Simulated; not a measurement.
Model: Si(100) 2x1 dimer surface, one row of 4 dimers, 5 layers, bottom layer H-capped and fixed, every top atom capped by H; cell 7.7 x 15.3 Å; two neighbouring H replaced by OH; about 5 Å thick over the host's atoms, 24 atoms held; the lower dihydride is canted and the layers over it are shifted sideways by a few tenths of an Å, alike in all states. Calculation: PBE-D3(BJ) (plane waves to 420 eV, PAW). Sampling: 2x1x1 k points. The slab states were run without spin polarisation. Results hold for this slab, coverage and mesh. Energies are static: no zero-point or thermal part. Each state was relaxed from one prepared geometry.

One H2O a cell is brought to the surface left by an earlier step (SiCl4 exchanges a ligand with a surface O-H group and HCl forms), after HCl has left. Relaxed result near the molecule:

```
atom    x (Å)  y (Å)   z (Å)
------  -----  -----  ------
H(31)   4.596  4.403   8.994
Si(34)  4.086  8.319   7.564
O(62)   4.699  8.393   9.136
H(65)   1.407  7.875   9.833
Si(a0)  4.955  7.584  10.498
Cl(a2)  6.484  6.250  10.308
Cl(a3)  3.241  6.526  10.986
Cl(a4)  5.357  8.906  11.987
O(b0)   5.388  5.634  13.681
H(b1)   4.862  6.344  14.083
H(b2)   4.731  5.102  13.205
```

What is the adsorption energy against the free H2O and the slab before, and how much of it is dispersion?

-0.09 eV (negative: bound); the D3 term gives -0.08 eV of it. Its closest contacts to the rest of the cell: H(b2)...Cl(a3) 3.03 Å, H(b1)...Cl(a4) 3.35 Å, H(b1)...Cl(a3) 3.50 Å.
